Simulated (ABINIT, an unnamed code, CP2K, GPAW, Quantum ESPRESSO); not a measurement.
## Code comparison for ZnCu₂GeS₄ (I-4, 8 atoms in the cell)

Self-consistent single point.

```
CELL_PARAMETERS angstrom
     -2.70115     2.70115     5.41077
      2.70115    -2.70115     5.41077
      2.70115     2.70115    -5.41077
ATOMIC_POSITIONS crystal
  Cu 0.00000 0.00000 0.00000
  Cu 0.75000 0.25000 0.50000
  Zn 0.25000 0.75000 0.50000
  Ge 0.50000 0.50000 0.00000
  S  0.62900 0.62800 0.51300
  S  0.11500 0.11600 0.48700
  S  0.37200 0.88500 0.00100
  S  0.88400 0.37100 0.99900
```

All programs got the same cell, k-point mesh and kind of occupations (in the unnamed code's words: kpoints.mp_grid.grid = 4 4 4; scf.occupations.method = fermi_dirac; scf.occupations.width = 0.1 eV); potentials, basis and cutoffs are each program's usual ones.

```tsv
code	model	pressure (GPa)	largest force (eV/Å)	k-points	cutoff
ABINIT	PBE, PAW (JTH v2.0 PBE PAW)	-2.16	0.779	14	30 Ha
CP2K	PBE, GPW, DZVP-MOLOPT-SR-GTH basis, GTH-PBE potentials (GTH_POTENTIALS)	-1.45	0.795	36	grid 600 Ry
unnamed code	PBE, PAW files	-2.11	0.793	14	default
GPAW	PBE, GPAW PAW datasets PBE (gpaw-data 1.0.1)	-1.80	0.827	14	850 eV
Quantum ESPRESSO	PBE, PSlibrary PAW (PBE) pseudopotentials	-2.36	0.754	14	50 Ry
```

No clean gap comes from ABINIT, CP2K, the unnamed code, GPAW and Quantum ESPRESSO: levels at the Fermi energy touch, overlap or are partly filled at this smearing.

The spread over the programs that give each value: pressure within 0.91 GPa; largest force within 0.073 eV/Å.

The starting cell was generated: these elements placed on a structure prototype, without a prior relaxation; it need not be a known phase or ordering of this composition. Its lattice was rescaled by a random factor within 2.5 % of one. On the unnamed code's run: Spin polarisation is off. The run gives no clean gap (levels at the Fermi energy touch, overlap or are partly filled at this smearing), which alone does not show that the compound is a metal.

Q: Why do the programs differ, and what cannot be compared?

A: Differences of this kind can come from the potentials, where these differ, and from what each basis and cutoff leave unconverged. The valence holds different numbers of electrons (ABINIT 88, CP2K 62, the unnamed code 88, GPAW 62, Quantum ESPRESSO 62). The zero of total energies and Fermi levels follows the potentials and each program's conventions, so they are not compared here. CP2K uses small atom-centred bases, whose incompleteness enters pressures, forces and empty levels differently from a plane-wave cutoff. The unnamed code's pressure is given at a fixed set of plane waves, as the other plane-wave codes print theirs; with its correction for the finite basis it is -2.05 GPa. The programs reduce the same mesh by symmetry to different extents, which changes the work and not the result.

Left out of this page: FLEUR (not drawn, or without a comparable value); SIESTA (unsound by tests on forces, stress, charge or solver warnings).

Keys are those of the unnamed code.
